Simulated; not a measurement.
The parent structure is BaS₃ (space group P-42_1m, No. 113; a = 6.924 Å, c = 4.204 Å).

Levels (PAW): r2SCAN (500 eV, scalar-relativistic without spin-orbit coupling); HSE06 (420 eV, spin-orbit coupling left out).

The geometry is relaxed with r2SCAN.

| Property | Result |
|---|---|
| r2SCAN lowest conduction level above the VBM at special points | Γ 1.80 eV; M 2.13 eV; X 2.45 eV |

With HSE06 at the same geometry, the lowest conduction level above the VBM at special points changes from Γ 1.80 eV; M 2.13 eV; X 2.45 eV to Γ 2.48 eV; M 2.93 eV; X 3.20 eV.

Single points use the geometry relaxed with r2SCAN. HSE06 gaps are upper bounds (no full band path). The levels and masses belong to the bands next to the band gap. No phonon test of stability was made.
